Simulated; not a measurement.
Seebeck coefficient (μV/K, mean over directions) of p-type GaBO₃ (R-3c) against carrier density, PBEsol, rigid bands. Computed gap 4.17 eV; densities at which minority carriers matter at this gap, or further valleys turn the trend, are left out. Conductivity mass 2.3 mₑ (harmonic mean over directions), N_v = 5.8e20 cm⁻³ at 300 K.

| hole density | 300 K | 500 K |
|---|---|---|
| 1e16 cm⁻³ | 1184 | 1250 |
| 1e17 cm⁻³ | [?] | 1052 |
| 1e18 cm⁻³ | 787 | 853 |
| 3e18 cm⁻³ | [?] | 759 |
| 1e19 cm⁻³ | 589 | 655 |
| 3e19 cm⁻³ | 495 | 560 |
| 1e20 cm⁻³ | 392 | 457 |
| 3e20 cm⁻³ | [?] | 363 |
| 1e21 cm⁻³ | 208 | 263 |

Task: What belongs in the gaps?

Result: 
- 1e17 cm⁻³, 300 K: 986
- 3e18 cm⁻³, 300 K: 693
- 3e20 cm⁻³, 300 K: 301

Rigid bands with a gap fixed in temperature, one relaxation time for all states, no polarons or phonon drag, and whether or not such doping can be reached. Spin-orbit coupling is left out; where it splits the top of the valence band, N_v and the p-type Seebeck coefficient come out somewhat high without it.

Formula and space group known from diffraction (Crystallography Open Database), not checked to be the room-temperature form: GaBO3 (R-3c).
